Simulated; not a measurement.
The reference is Li$_{2}$Se in the anti-fluorite structure (space group Fm-3m, No. 225; a = 6.006 Å). Axes: x, y, z lie along the cube axes.

The values are results of plane-wave PAW DFT at the PBE level (unnamed code 420 eV), no SOC, not measurements.

Base values:

```
Property                             Value
---------------------  -------------------
Band gap                           2.98 eV
Valence-band top at Γ  0.00, 0.00, 0.00 eV
```

One thing is altered: compressive biaxial strain of 1.00 % in the plane normal to [001], as in epitaxy on a mismatched substrate; the out-of-plane cell vector and the atoms relax.

Problem. How does this affect the band gap?

Solution. The band gap decreases by 0.05 eV, from 2.98 eV to 2.93 eV.

Problem. What does the calculation give for the valence-band top at Γ after the change?

Solution. The valence-band top at Γ (three highest levels, from the VBM) changes from 0.00, 0.00, 0.00 eV to 0.00, 0.00, -0.05 eV.

Problem. Predict the new energy relative to the base.

Solution. The energy increases by 0.9 meV/atom.

Problem. Predict the new out-of-plane strain.

Solution. The out-of-plane strain is +0.53 %.

Whether these cells are dynamically stable was not tested.
